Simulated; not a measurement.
The (21-32) surface of hcp Ru in its 1x1 cell, outermost plane spacing 0.27 Å in the ideal cut (one of several cuts of this face)

The numbers are results of PBE (plane waves to 420 eV, PAW), not measurements.

Slab: 26 atoms, 10.1 Å thick at the start (thin: gaps and levels are the slab's own); k 8x6x1, smearing 0.1 eV, dipole-corrected; all atoms relaxed; held to the start's symmetry, so lower structures may exist; no spin, no spin-orbit, no U.

```json
{
 "surface energy (mean of both faces)": "3.26 J/m²",
 "surface_energy_before_relaxation": "3.41 J/m²",
 "work_function_of_the_top_face": "4.53 eV",
 "energy_released_by_relaxation": "0.63 eV",
 "cost": "very roughly 70 core-minutes"
}
```
